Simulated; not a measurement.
Relaxed 16-atom cells of (Ru,Os) in the hexagonal close-packed type, of low symmetry and near-random order, with the end members in the same type and cell. Here −b is the interaction parameter Ω of a regular solution. Left out are ordered and sheared cells and those that changed their type; one cell stands for each fraction.

Level of theory: r2SCAN (plane waves to 500 eV, PAW). Scalar-relativistic, without spin–orbit coupling; the runs are not spin-polarised.

```json
[
 {"cell": "Ru", "fraction of Os": "0", "mixing enthalpy (meV a mixed site)": "0"},
 {"cell": "OsRu7", "fraction of Os": "0.1250", "mixing enthalpy (meV a mixed site)": "-3"},
 {"cell": "OsRu3", "fraction of Os": "0.2500", "mixing enthalpy (meV a mixed site)": "-6"},
 {"cell": "OsRu", "fraction of Os": "0.5000", "mixing enthalpy (meV a mixed site)": "-6"},
 {"cell": "Os3Ru", "fraction of Os": "0.7500", "mixing enthalpy (meV a mixed site)": "-6"},
 {"cell": "Os7Ru", "fraction of Os": "0.8750", "mixing enthalpy (meV a mixed site)": "-4"},
 {"cell": "Os", "fraction of Os": "1", "mixing enthalpy (meV a mixed site)": "0"}
]
```

Q: Does y = y0 + (y1 − y0) x − b x (1 − x), with y0 and y1 the end rows describe these rows, with x the second column and y the third?

A: Roughly. All mixed rows are negative and nearly symmetric about x = 0.5, as the form gives with a positive b (a negative Ω). But they are flat from 0.25 to 0.75, where the form would dip further in the middle. With values spanning only 6 meV and one cell for each fraction, b is a rough figure.
